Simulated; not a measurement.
## A computed series for Mg2Sn: response to strain

Base system: Mg2Sn (space group Fm-3m, No. 225; relaxed with 0.1 eV smearing).

```xyz
3
Lattice="0.0000 3.4088 3.4088 3.4088 0.0000 3.4088 3.4088 3.4088 0.0000" Properties=species:S:1:pos:R:3 pbc="T T T"
Mg     1.7044     1.7044     1.7044
Mg     5.1132     5.1132     5.1132
Sn     0.0000     0.0000     0.0000
```

Cartesian axes are those of the cell as printed.

Strains are applied to the cell and any free atomic positions relax; under biaxial strain the out-of-plane vector relaxes too.

All numbers come from plane-wave PAW DFT at the PBE level (unnamed code 420 eV), scalar-relativistic without spin-orbit coupling.

Notes on the quantities. in-plane stress: mean in-plane stress (compression positive).

```tsv
variant	shortest interatomic distance	out-of-plane strain	in-plane stress
base	2.952 Å	–	–
biaxial strain −2.00 %, plane normal [001], relaxed out of plane	2.927 Å	+1.46 %	+1.7 GPa
biaxial strain −1.50 %, plane normal [001], relaxed out of plane	2.934 Å	+1.09 %	+1.2 GPa
biaxial strain −1.00 %, plane normal [001], relaxed out of plane	2.940 Å	+0.73 %	+0.8 GPa
biaxial strain −0.50 %, plane normal [001], relaxed out of plane	2.946 Å	+0.35 %	+0.4 GPa
biaxial strain +0.50 %, plane normal [001], relaxed out of plane	2.958 Å	-0.37 %	-0.4 GPa
biaxial strain +1.50 %, plane normal [001], relaxed out of plane	2.971 Å	-1.11 %	-1.1 GPa
biaxial strain +2.00 %, plane normal [001], relaxed out of plane	2.977 Å	-1.49 %	-1.4 GPa
biaxial strain +2.50 %, plane normal [001], relaxed out of plane	2.984 Å	-1.86 %	-1.7 GPa
biaxial strain +3.00 %, plane normal [001], relaxed out of plane	2.990 Å	-2.22 %	-2.0 GPa
```

No phonon test of stability was made.
